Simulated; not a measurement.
Surface energy of the (10-13) surface of hcp Be in its 1x1 cell, outermost plane spacing 0.17 Å in the ideal cut, worked from total energies, which count from the potentials' own zero.

All values below come from PBE (plane waves to 420 eV, PAW).

Slab: 22 atoms, 10.3 Å thick at the start (thin: gaps and levels are the slab's own); k 17x6x1, smearing 0.1 eV, dipole-corrected; all atoms relaxed; held to the part of the start's symmetry that mesh and held atoms allow; no spin, no spin-orbit, no U.

```
quantity                                             value
-------------------------------------------  -------------
slab, Be22                                   -2035.9662 eV
bulk cell, Be2, on the slab's in-plane mesh   -185.5266 eV
area of one face                                 15.549 Å²
```

Q: What surface energy follows, as the mean over the slab's two faces?

A: the slab holds N = 11 bulk cells, so E(slab) − N·E(bulk) = 4.826 eV. Divided by 2A = 31.10 Å² this is 155.2 meV/Å², and with 1 eV/Å² = 16.02 J/m², γ = 2.49 J/m².
